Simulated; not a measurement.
The reference is CoO in the rock salt structure (space group Fm-3m, No. 225; a = 4.2469 Å; ferromagnetic; relaxed with 0.1 eV smearing). Axes: x, y, z lie along the cube axes.

All numbers come from plane-wave PAW DFT at the PBE level (unnamed code 420 eV), no SOC.

For the base:

```
Quantity                    Result
-------------------  -------------
Largest site moment        2.43 μB
Magnetic state       ferromagnetic
```

One thing is altered: the symmetric strain tensor [-0.0164 -0.0080 -0.0015; -0.0080 -0.0117 -0.0090; -0.0015 -0.0090 -0.0070], atoms relaxed at fixed cell.

What does the calculation give for the largest site moment, stress, energy relative to the base and magnetic state after the change?

The largest site moment decreases by 0.090 μB, from 2.43 μB to 2.35 μB; the stress (xx, yy, zz, yz, xz, xy; compression positive) comes out as (6.4, 6.1, 5.8, -0.2, 0.0, -0.3) GPa; the energy increases by 6.1 meV/atom; the magnetic state is still ferromagnetic.

Whether these cells are dynamically stable was not tested. No Hubbard U is applied and the magnetic state is the run's own (CoO ferromagnetic); small cells can't hold the antiferromagnetic order that many such compounds have, so gaps and moments can be off. In its common phase, real CoO is an antiferromagnetic insulator at low temperature.
